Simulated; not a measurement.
Consider the following.

End structure of F on the 1x1 (10-10) surface of wurtzite ZnO (cut with top plane O + Zn), one in a 2x1 cell, started at the site 'over O at depth 0.9 Å':

```yaml
crystal:
  lattice:
    - [6.55898, 0.00000, 0.00000]
    - [0.00000, 5.29379, 0.00000]
    - [0.00000, 0.00000, 28.50000]
  atoms:
    - { symbol: O, position: [0.25000, 0.37743, 0.33452] }
    - { symbol: O, position: [0.75000, 0.37743, 0.33452] }
    - { symbol: Zn, position: [0.25000, 0.03125, 0.34633] }
    - { symbol: Zn, position: [0.75000, 0.03125, 0.34633] }
    - { symbol: O, position: [0.00000, 0.87215, 0.36753] }
    - { symbol: O, position: [0.50000, 0.87215, 0.36753] }
    - { symbol: Zn, position: [0.00000, 0.49479, 0.36289] }
    - { symbol: Zn, position: [0.50000, 0.49479, 0.36289] }
    - { symbol: O, position: [0.00000, 0.37176, 0.43285] }
    - { symbol: O, position: [0.50000, 0.37176, 0.43285] }
    - { symbol: Zn, position: [0.00000, 0.99599, 0.43628] }
    - { symbol: Zn, position: [0.50000, 0.99599, 0.43628] }
    - { symbol: O, position: [0.25000, 0.87015, 0.46746] }
    - { symbol: O, position: [0.75000, 0.87015, 0.46746] }
    - { symbol: Zn, position: [0.25000, 0.49048, 0.46515] }
    - { symbol: Zn, position: [0.75000, 0.49048, 0.46515] }
    - { symbol: O, position: [0.24128, 0.37067, 0.53219] }
    - { symbol: O, position: [0.75872, 0.37067, 0.53219] }
    - { symbol: Zn, position: [0.24651, 0.99273, 0.53464] }
    - { symbol: Zn, position: [0.75349, 0.99273, 0.53464] }
    - { symbol: O, position: [0.00000, 0.86906, 0.56692] }
    - { symbol: O, position: [0.50000, 0.86552, 0.56336] }
    - { symbol: Zn, position: [0.00000, 0.48987, 0.57064] }
    - { symbol: Zn, position: [0.50000, 0.49053, 0.56166] }
    - { symbol: O, position: [0.00000, 0.36447, 0.63935] }
    - { symbol: O, position: [0.50000, 0.34709, 0.62424] }
    - { symbol: Zn, position: [0.00000, 0.98396, 0.63689] }
    - { symbol: Zn, position: [0.50000, 0.97971, 0.63279] }
    - { symbol: O, position: [0.25221, 0.84978, 0.65866] }
    - { symbol: O, position: [0.74779, 0.84978, 0.65866] }
    - { symbol: Zn, position: [0.27375, 0.48837, 0.66539] }
    - { symbol: Zn, position: [0.72625, 0.48837, 0.66539] }
    - { symbol: F, position: [0.50000, 0.44103, 0.71260] }
```

Set-up: 33 atoms, 9.4 Å thick at the start under the adsorbate (thin: gaps and levels are the slab's own); mesh 3x4x1; 0.01 eV smearing; dipole correction on; 16 atoms held, the rest relaxed; start symmetry kept, larger cells not searched; spin-polarised, ending with about 0.5 μB a cell, a value that depends on the mesh; orders that need a larger cell were not tried, no spin-orbit, no U, no dispersion correction. The slab shows no gap on its mesh. At the end it is bonded to 2 Zn. In PBE it is, or lies within 0.03 eV of, the lowest of the starts that converged.

A negative adsorption energy means that the adsorbate is more stable on the surface than in its reference.

Problem. What work function of the top face does PBE give?

Solution. 7.30 eV

Problem. Give the adsorption energy against ½ F2(g) at the level PBE.

Solution. -35.5 kcal/mol

Problem. Predict the change of the step from the bottom to the top vacuum level, against the clean slab from PBE.

Solution. 1.52 eV
